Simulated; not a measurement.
Surface energy of faces of fcc Cu in PBE and in r2SCAN, in the program (plane waves, PAW). Symmetric slabs relaxed with PBE from ideal cuts in 1x1 cells (the lowest computed cut and spin start of each face; real faces may reconstruct in larger cells); r2SCAN values are single points on them, with the bulk at the same level. No spin-orbit coupling, no U.

| face | PBE (J/m²) | r2SCAN (J/m²) |
|---|---|---|
| (100) | 1.48 | 1.74 |
| (110) | 1.55 | 1.80 |
| (111) | 1.34 | 1.59 |
| (210) | 1.63 | 1.90 |
| (211) | 1.52 | 1.78 |
| (221) | 1.49 | 1.74 |
| (310) | 1.61 | ? |
| (311) | 1.56 | 1.82 |
| (320) | 1.63 | 1.90 |

Fit a straight line y = a·x + b by least squares to the 8 complete rows (x: PBE (J/m²); y: r2SCAN (J/m²)).

the means are x̄ = 1.5250 and ȳ = 1.7837; Σ(x − x̄)² = 0.061400 and Σ(x − x̄)(y − ȳ) = 0.065450, so a = 1.066 and b = ȳ − a·x̄ = 0.158. The largest residual is 0.010.

What does the line predict for the withheld row, (310), and what did the calculation give?

the line gives 1.87; the calculation gave 1.88, a miss of 0.01, of the size of the fitted rows' scatter and rounding.

The program is a quantum-chemistry and plane-wave code.
